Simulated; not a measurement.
The starting structures come from a database of crystals and need not be the phases stable at ambient conditions.

```
CELL_PARAMETERS angstrom
      0.00000     1.75666     1.75666
      1.75666     0.00000     1.75666
      1.75666     1.75666     0.00000
ATOMIC_POSITIONS crystal
  Co 0.00000 0.00000 0.00000
```

Space group of this cell: Fm-3m, fcc (Cu type). The cell is taken as given; by PBEsol its mean pressure is -8.7 GPa.

Signs of the converged moments (0: under 0.4 μB), in the order of the atoms: +.

Calculation: PBEsol (plane waves, PAW).

Varied: the period of the mesh of the couplings. Costs are rough processor-time ratios of whole runs on one shared host; the tightest setting serves as the reference and is not exact either. The collinear order is imposed.

| setting | rough cost against the tightest | mean-field ordering temperature (K) |
|---|---|---|
| 8×8×8 | about 1/50 | 2020 |
| 12×12×12 | about 1/20 | 1750 |
| 14×14×14 | about 1/10 | 1710 |
| 18×18×18 | about 1/3 | 1770 |
| 22×22×22 | 1 | ? |

Q: Estimate from the trend what the tightest setting gives. Which is the loosest setting from which on the mean-field ordering temperature stays within 180 K of that, and at what cost?

A: The tightest setting gives 1790 K. 12×12×12 suffices; its cost against the tightest setting's is about 1/20. The loosest setting misses by 230 K.
